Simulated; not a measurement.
# Response to strain in AlRu

The reference is AlRu in the CsCl type structure (space group Pm-3m, No. 221; a = 2.983 Å; relaxed with 0.1 eV smearing).

Strains are applied to the cell and any free atomic positions relax.

All numbers come from r2SCAN (plane waves to 500 eV, PAW, spin-orbit coupling left out).

Candidates:
(a) isotropic strain −1.00 %
(b) isotropic strain −1.50 %
(c) isotropic strain −0.50 %

Notes on the quantities. energy relative to the base: free energy F.

Order them by energy relative to the base, lowest first.

(c) isotropic strain −0.50 % (+2.1 meV/atom), (a) isotropic strain −1.00 % (+8.5 meV/atom), (b) isotropic strain −1.50 % (+19 meV/atom)

No phonon test of stability was made. The final runs are not spin-polarised.

The program is an electronic-structure code.
